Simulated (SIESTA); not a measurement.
SIESTA run on InN (P6_3mc, 12 atoms in the cell): self-consistent single point.

Computed with SIESTA 5.4.2 with GGA PBE, numerical atomic orbitals SZ, PseudoDojo PBE standard norm-conserving potentials (rewritten from UPF to PSML).

```yaml
crystal:
  lattice:
    - [3.48034, 0.00000, 0.00000]
    - [-1.74017, 3.01407, 0.00000]
    - [0.00000, 0.00000, 17.07790]
  atoms:
    - { symbol: In, position: [0.00000, 0.00000, 0.00000] }
    - { symbol: In, position: [0.00000, 0.00000, 0.50000] }
    - { symbol: In, position: [0.66667, 0.33333, 0.83325] }
    - { symbol: In, position: [0.33333, 0.66667, 0.33325] }
    - { symbol: In, position: [0.66667, 0.33333, 0.16650] }
    - { symbol: In, position: [0.33333, 0.66667, 0.66650] }
    - { symbol: N, position: [0.00000, 0.00000, 0.87460] }
    - { symbol: N, position: [0.00000, 0.00000, 0.37460] }
    - { symbol: N, position: [0.66667, 0.33333, 0.70785] }
    - { symbol: N, position: [0.33333, 0.66667, 0.20785] }
    - { symbol: N, position: [0.66667, 0.33333, 0.04150] }
    - { symbol: N, position: [0.33333, 0.66667, 0.54150] }
```

Reference input (self-consistent single point, DFT, GGA PBE, numerical atomic orbitals DZP, PseudoDojo PBE standard norm-conserving potentials (rewritten from UPF to PSML)): XC.functional = GGA; XC.authors = PBE; potentials = PseudoDojo PBE standard; PAO.BasisSize = DZP; PAO.EnergyShift = 0.005 Ry; MeshCutoff = 300 Ry; kgrid.MonkhorstPack = 7 7 2; OccupationFunction = FD; ElectronicTemperature = 0.1 eV; MaxSCFIterations = 150; SCF.Mixer.Method = Broyden; SCF.Mixer.Weight = 0.2. This run's input differs from it in these lines:

```diff
@@ -34,3 +34,3 @@
 XC.authors                   PBE
-PAO.BasisSize                DZP
+PAO.BasisSize                SZ
 PAO.EnergyShift              0.005 Ry
```

Log, with long lists cut:

```
        iscf     Eharris(eV)        E_KS(eV)     FreeEng(eV)     dDmax    Ef(eV) dHmax(eV)
   scf:    1   -12440.995378   -12511.332154   -12511.332235  1.577221 -6.988666  8.330672
   scf:    2   -12541.268910   -12528.500396   -12528.503767  0.226837 -5.983554  3.621020
   scf:    3   -12533.673887   -12532.541222   -12532.550135  0.203256 -5.024998  0.232451
   scf:    4   -12532.501000   -12532.535247   -12532.544194  0.017965 -5.155435  0.220355
   scf:    5   -12532.554572   -12532.550054   -12532.559001  0.014316 -5.104078  0.011482
   scf:    6   -12532.550085   -12532.550071   -12532.559019  0.000350 -5.104883  0.006413
   scf:    7   -12532.550082   -12532.550077   -12532.559025  0.000244 -5.105337  0.002112
   scf:    8   -12532.550078   -12532.550078   -12532.559026  0.000065 -5.105409  0.001145
   scf:    9   -12532.550078   -12532.550078   -12532.559026  0.000020 -5.105452  0.000870
   scf:   10   -12532.550079   -12532.550078   -12532.559027  0.000048 -5.105675  0.000224
   scf:   11   -12532.550078   -12532.550078   -12532.559027  0.000004 -5.105661  0.000178
SCF Convergence by DM+H criterion
max |DM_out - DM_in|         :     0.0000039430
max |H_out - H_in|      (eV) :     0.0001777517
SCF cycle converged after 11 iterations

Using DM_out to compute the final energy and forces

siesta: E_KS(eV) =           -12532.5501

siesta: E_KS - E_eggbox =    -12532.5501

siesta: Atomic forces (eV/Ang):
     1   -0.000385    0.000228   -0.145505
     2    0.000384   -0.000228   -0.145505
     3    0.000378   -0.000224   -0.051025
     4   -0.000378    0.000224   -0.051025
     5   -0.000443    0.000262    0.002033
     6    0.000443   -0.000262    0.002033
     7   -0.000318    0.000190    0.110843
     8    0.000318   -0.000190    0.110843
     9   -0.000439    0.000259    0.099793
    10    0.000439   -0.000260    0.099793
    11    0.000374   -0.000222   -0.011585
   [... lines left out ...]
siesta: FreeEng =    -12532.559027
siesta: Cell volume =        179.147024 Ang**3
siesta:         184.26741898        179.76121625  kBar
   [... lines left out ...]
     1     0.842634   12.157366  In
     2     0.842634   12.157366  In
     3     0.843147   12.156853  In
     4     0.843147   12.156853  In
     5     0.840885   12.159115  In
     6     0.840884   12.159116  In
     7    -0.842890    5.842890  N
     8    -0.842890    5.842890  N
     9    -0.840262    5.840262  N
    10    -0.840262    5.840262  N
    11    -0.843513    5.843513  N
    12    -0.843513    5.843513  N
 Total    -0.000000
```

The run converged in 11 iterations. Against the reference run the pressure goes from 13.62 to 18.43 GPa and the largest force goes from 0.111 to 0.146 eV/Å.

The starting cell was generated: these elements placed on a structure prototype, without a prior relaxation; it need not be a known phase or ordering of this composition. Its lattice was rescaled by a random factor within 2.5 % of one. Values carry the incompleteness of an atom-centred basis. The run gives no clean gap (levels at the Fermi energy touch, overlap or are partly filled at this smearing), which alone does not show that the compound is a metal.
